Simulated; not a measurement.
Consider Ga₂O₃ (space group R-3m, No. 166; a = 2.988 Å, c = 22.852 Å (hexagonal axes); a hypothetical phase, not in the database extracts checked).

The change: the cell is scaled by 1.0292 in all directions; the atoms relax in the strained cell.

Levels (PAW): PBEsol (420 eV, without spin-orbit coupling); r2SCAN (500 eV, no spin-orbit coupling); HSE06 (420 eV, without spin-orbit coupling).

At the geometry relaxed with PBEsol, these levels gave the following band gaps, in shuffled order: (a) 3.02 eV, (b) 4.05 eV, (c) 2.40 eV.

**Question.** Match each gap to its level.

**Answer.** (a) r2SCAN; (b) HSE06; (c) PBEsol.

Single points use the geometry relaxed with PBEsol. HSE06 gaps are upper bounds (no full band path). Whether these cells are dynamically stable was not tested.
